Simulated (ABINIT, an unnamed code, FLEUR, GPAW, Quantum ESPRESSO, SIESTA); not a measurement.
**One structure in several programs: InN (P6_3mc, 4 atoms in the cell)**

Self-consistent single point.

```
InN
1.0
    3.55879     0.00000     0.00000
   -1.77939     3.08200     0.00000
    0.00000     0.00000     5.74575
In N
2 2
Cartesian
  1.77939   1.02733   2.87563
  0.00000   2.05467   0.00276
  1.77939   1.02733   5.05350
  0.00000   2.05467   2.18063
```

Shared settings, as the unnamed code writes them: kpoints.mp_grid.grid = 6 6 3; scf.occupations.method = fermi_dirac; scf.occupations.width = 0.1 eV. Potentials and cutoffs stand in the table.

```csv
code,model,pressure (GPa),largest force (eV/Å),cutoff
SIESTA,"GGA PBE, numerical atomic orbitals DZP, PseudoDojo PBE standard norm-conserving potentials (rewritten from UPF to PSML)",4.34,0.008,grid 400 Ry
Quantum ESPRESSO,"PBE, PseudoDojo standard norm-conserving (PBE) pseudopotentials",2.90,0.005,85 Ry
unnamed code,"PBE, default PAW files",2.18,0.004,default
ABINIT,"PBE, PAW (JTH v2.0 PBE PAW)",1.94,0.002,707 eV
FLEUR,"PBE, all-electron FLAPW (FLEUR), scalar-relativistic valence",–,0.004,Kmax 4.4 1/bohr
GPAW,"PBE, GPAW PAW datasets PBE (gpaw-data 1.0.1)",–,0.006,950 eV
```

A dash marks a value that a program does not give, or that is left out as unsure.

No clean gap comes from SIESTA, Quantum ESPRESSO, the unnamed code, ABINIT and GPAW: levels at the Fermi energy touch, overlap or are partly filled at this smearing.

The spread over the programs that give each value: pressure within 2.40 GPa; largest force within 0.006 eV/Å.

SIESTA uses small atom-centred bases, whose incompleteness enters pressures, forces and empty levels differently from a plane-wave cutoff. FLEUR treats all electrons, but the usual bases taken here (sphere radii, linearisation, local orbitals, empty states) were not tested for convergence, so the values are no reference for the others. The unnamed code's pressure is given at a fixed set of plane waves, as the other plane-wave codes print theirs; with its correction for the finite basis it is 2.55 GPa (the shift of 0.37 GPa shows how far the cutoff is from converged). The pressure of GPAW is left out: its cutoff lies under the one at which its stress was checked. In the pressure, SIESTA (by 2.17) lies more than 1 GPa from the median of the plane-wave programs.

On the base mesh (7 7 4) the same programs gave: the unnamed code pressure 2.14 GPa; Quantum ESPRESSO pressure 2.86 GPa; ABINIT pressure 1.90 GPa; SIESTA pressure 4.29 GPa.

The starting cell comes from a database of computed structures (which also holds hypothetical and non-ambient phases and stackings), without a prior relaxation at this level. Its lattice was rescaled by a random factor within 2.5 % of one.

Left out of this page: CP2K (on another mesh).

Keys are those of the unnamed code.
